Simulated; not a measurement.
**Cs2AgBiBr6: response to strain**

Consider Cs₂AgBiBr₆ (space group Fm-3m, No. 225; a = 11.477 Å). Axes: x, y, z lie along the cube axes.

Strains are applied to the cell and any free atomic positions relax; under biaxial strain the out-of-plane vector relaxes too; under stress the whole cell relaxes.

All numbers come from DFT with PBE, PAW potentials and a 420 eV plane-wave cutoff, spin-orbit coupling left out, earlier PAW set.

Candidates:
(a) biaxial strain −2.05 %, plane normal [111], relaxed out of plane
(b) uniaxial strain ε_yy = +4.87 %
(c) tensor shear ε_yz = −0.22 %
(d) uniaxial stress, 1 GPa tension along z

Notes on the quantities. energy relative to the base: free energy F.

Question: Order them by energy relative to the base, lowest first.

Answer: (c) tensor shear ε_yz = −0.22 % (0.0 meV/atom), (a) biaxial strain −2.05 %, plane normal [111], relaxed out of plane (+2.9 meV/atom), (b) uniaxial strain ε_yy = +4.87 % (+6.4 meV/atom), (d) uniaxial stress, 1 GPa tension along z (+14 meV/atom)

Stability under load was not tested beyond the relaxation.
